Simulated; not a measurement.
GaAs (F-43m), PBEsol with spin-orbit coupling, rigid bands: Condition of this run: hydrostatic pressure 5 GPa (the target of the relaxation). band gap 0.78 eV, N_c = 3.02e17 cm⁻³ and N_v = 1.11e19 cm⁻³ at 300 K, conductivity masses of 0.0568 mₑ (electrons) and 0.371 mₑ (holes). Take k_BT = 0.02585 eV.

Problem. Find the intrinsic carrier density and the intrinsic Fermi level.

Solution. n_i = √(N_c N_v) exp(−E_g/2k_BT) = 1.83e18 × exp(−15.09) = 5.1e11 cm⁻³. The level lies (k_BT/2) ln(N_v/N_c) = 47 meV from mid-gap (positive towards the conduction band). Each 0.1 eV added to the gap lowers n_i by a factor of 6.9.

Problem. What thermal injection velocity √(2k_BT/πm) limits a ballistic channel?

Solution. 2.26e7 cm/s for electrons and 8.83e6 cm/s for holes, a ratio of √(m_h/m_e) = 2.56, for dilute carriers.

Rigid, parabolic bands with the computed gap; masses take one relaxation time for all states.
